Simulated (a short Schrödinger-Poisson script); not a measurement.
## Symmetric double-gate stack, ZrO2 on p-type Si(111)

Structure: symmetric double-gate stack, ZrO2 on p-type Si(111), at 400 K.

```tsv
layer	material	thickness (nm)	Na (cm⁻³)
1	ZrO2	7.3	-
2	Si	6	2e17
3	ZrO2	7.3	-
```

The device is made up for the run: typed textbook-type constants, with dimensions and the other settings drawn at random. ZrO2: permittivity 25, conduction-band edge (eV) 1.45, gap (eV) 5.7, electron mass (mₑ) 0.3. Si: permittivity 11.7, conduction-band edge (eV) 0, gap (eV) 1.124, Nv at 300 K (cm⁻³) 3.1e19.

Channel valleys (confinement mass, in-plane density-of-states mass, number): Δ6 0.258, 0.358, 6. At the gates, both at one voltage, the conduction-band edge of layer 1 lies 1.77 eV − eVg above the Fermi level of the channel. Gaps are held at their typed values at every temperature. Mesh 0.03 nm at interfaces.

Solved with a short Schrödinger-Poisson script written for these runs: 1D Poisson equation in equilibrium, electrons quantum, Hartree (BenDaniel-Duke, 12 states a valley, the channel's in-plane mass for all, wave functions ending at the dielectric), parabolic valleys, classical holes, full ionisation, no traps, pinning or gate leakage.

| Vg (V) | electrons (cm⁻²) | C (μF/cm²) | Δ6 E0 (meV) | Δ6 E1 (meV) |
|---|---|---|---|---|
| 0 | 8.05e8 | 0.00379 | 364.9 | 486.1 |
| 0.1 | 1.44e10 | 0.0668 | 265.4 | 386.6 |
| 0.2 | 2.09e11 | 0.787 | 173.2 | 293.8 |
| 0.3 | 1.20e12 | 2.33 | 112.6 | 230.4 |
| 0.4 | 2.93e12 | 3.11 | 81.0 | 194.1 |
| 0.5 | 4.99e12 | 3.46 | 61.8 | 169.5 |
| 0.6 | 7.21e12 | 3.66 | 48.2 | 150.4 |
| 0.7 | 9.54e12 | 3.80 | 37.8 | 134.6 |
| 0.8 | 1.19e13 | 3.90 | 29.2 | 120.9 |
| 0.9 | 1.44e13 | 3.99 | 22.0 | 108.9 |
| 1 | 1.69e13 | 4.07 | 15.8 | 98.1 |

Subbands count from the Fermi level. The capacitance is that of both gates.
